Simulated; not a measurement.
Here is the system:

```
Ge
1.0
    0.00000     2.83720     2.78045
    2.83720     0.00000     2.78045
    2.83720     2.83720     0.00000
Ge
2
Direct
  0.00000   0.00000   0.00000
  0.25000   0.25000   0.25000
```

No spin polarisation.

All numbers come from Kohn–Sham DFT with the r2SCAN functional, run with PAW and 500 eV plane waves, spin-orbit coupling left out. k-mesh 10×10×10 (Γ-centred); smearing 0.05 eV (Fermi–Dirac).

Task: Predict the band gap, pressure and electron mass.

Result: 
* **Band gap**: 0.39 eV
* **Pressure (mean of the normal stresses, compression positive)**: 1.52 GPa
* **Electron mass**: 1.6 mₑ along k, 0.081 mₑ across (at N, which is L in unstrained Ge)

The cells carry an imposed strain or load. Masses are band curvatures over ±0.01 Å⁻¹ around the edge. Along k means along the line from Γ to the band edge. No phonon test of stability was made. The cell was made from Ge in the diamond structure (space group Fd-3m, No. 227) by this change: uniaxial strain ε_zz = −2.00 %.
